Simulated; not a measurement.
A structure of InS on InS on InS on InS (facing atoms over hollows or bridges; InS a predicted or substrate-bound sheet, here free) off equilibrium:

```xyz
16
Lattice="3.8734 0.0000 0.0000 -1.9367 3.3545 0.0000 0.0000 0.0000 48.1000" Properties=species:S:1:pos:R:3 pbc="T T T"
S      1.9367     1.1182     9.0000
In     0.0000     2.2363    10.1900
In     0.0000     2.2363    13.0100
S      1.9367     1.1182    14.2000
S      0.0000     2.2363    17.3000
In     1.9367     1.1182    18.4900
In     1.9367     1.1182    21.3100
S      0.0000     2.2363    22.5000
S      1.9367     1.1182    25.6000
In     0.0000     2.2363    26.7900
In     0.0000     2.2363    29.6100
S      1.9367     1.1182    30.8000
S      0.0000     2.2363    33.9000
In     1.9367     1.1182    35.0900
In     1.9367     1.1182    37.9100
S      0.0000     2.2363    39.1000
```

Calculation: PBE+D3(BJ) (plane waves to 420 eV, PAW). No spin–orbit coupling. Its k-point mesh 9×9×1, Fermi–Dirac width 0.01 eV. A dipole correction is on.

**Question.** What forces act on the atoms (eV/Å, in the order given)?

**Answer.** 
```csv
atom,Fx,Fy,Fz
S1,0.000,0.000,-0.028
In2,0.000,0.000,0.138
In3,0.000,0.000,-0.082
S4,0.000,0.000,0.028
S5,0.000,0.000,-0.024
In6,0.000,0.000,0.084
In7,0.000,0.000,-0.084
S8,0.000,0.000,0.024
S9,0.000,0.000,-0.024
In10,0.000,0.000,0.084
In11,0.000,0.000,-0.084
S12,0.000,0.000,0.024
S13,0.000,0.000,-0.028
In14,0.000,0.000,0.082
In15,0.000,0.000,-0.138
S16,0.000,0.000,0.028
```
